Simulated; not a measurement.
Base system: CuI in the zinc blende structure (space group F-43m, No. 216).

```
CELL_PARAMETERS angstrom
      0.00000     3.01151     3.01151
      3.01151     0.00000     3.01151
      3.01151     3.01151     0.00000
ATOMIC_POSITIONS crystal
  I  0.75000 0.75000 0.75000
  Cu 0.00000 0.00000 0.00000
```

Cartesian axes are those of the cell as printed.

Calculations: r2SCAN (PAW; 500 eV plane waves; no spin-orbit coupling).

Free-standing slabs (2 atom(s) a layer) normal to [110] with 15 Å of vacuum; in-plane cell held at bulk.

One change was made to it. Results:

The gap character comes out as direct at Γ; the band gap goes up by 0.68 eV (1.67 eV → 2.35 eV).

**Question.** What was done to the base?
A) 1 layer
B) 2 layers
C) 3 layers

**Answer.** B, 2 layers. For comparison, the band gap in the other runs: 3 layers gives 1.23 eV; 1 layer gives 2.72 eV. The atoms of the slabs were relaxed. In the 3-layer slab the outer Cu atoms moved inwards until they were 2.54 Å from each other, so it is no longer a plain cut of zinc blende, and its gap isn't that of an unrelaxed slab.

With I present, leaving out spin-orbit coupling can change the band edges. No phonon test of stability was made. All final runs are without spin polarisation. k-point labels follow each cell's own Brillouin zone.
